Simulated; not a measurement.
ZnSiP2: band gap against strain

ZnSiP2 (chalcopyrite, I-42d, 19.341 Å³/atom and stress up to 0.01 GPa in the relaxed cell, c along z) under an equal strain ε along all three axes. PBE in a plane-wave DFT program (PAW, default set), 420 eV, 9×9×9 Γ-centred mesh, Fermi-Dirac smearing 0.05 eV; ions are relaxed, or left where forces stay under 0.02 eV/Å, within the symmetry of each cell. Gaps are the smallest over the k-mesh and a band path, without spin-orbit coupling; in all rows the valence edge lies at Γ and the conduction edge at Γ.

Here s stands for strain and Eg for gap.

| strain (%) | gap (eV) |
|---|---|
| -3.00 | ? |
| -2.25 | 1.188 |
| -1.50 | 1.247 |
| -0.75 | 1.303 |
| 0.00 | 1.357 |

Q: Using a straight line, estimate the missing Eg at s = -3.00 from the other rows, showing the fit.

A: Means: s -1.1250, Eg 1.2737. About the means, the sum of products is 0.21112 and the sum of squares of s is 2.8125; the slope is their ratio. Least squares gives Eg = 1.3582 + 0.07507·s. Residuals (row less fit): -0.0013, 0.0014, 0.0011, -0.0012; standard error 0.0018 (degrees of freedom: 2). Over these rows the gap moves by 7.5 ± 0.1 eV per unit strain, or 2.5 eV per unit of ln V. At the withheld row, Eg = 1.3582 + 0.07507 × (-3.00) = 1.1330 eV. The calculation gives 1.128 eV, 0.0050 eV below the prediction (2.2 % of the range of Eg in the table). The row lies outside the fitted rows, so this is an extrapolation. From the scatter of the fitted rows alone, a prediction at this place has a standard error of 0.0028 eV, so the miss is 1.8 times that.

Other structures, which can take over under pressure, weren't tried. Rows are the converged runs of the series near zero and its far end; series whose fitted rows scatter by over a few per cent of the range, as at a crossing or softening among them, aren't shown in this form, nor equations of state whose B0' disagrees with the runs' pressures. Most that stay on the fit to the last digits aren't either.
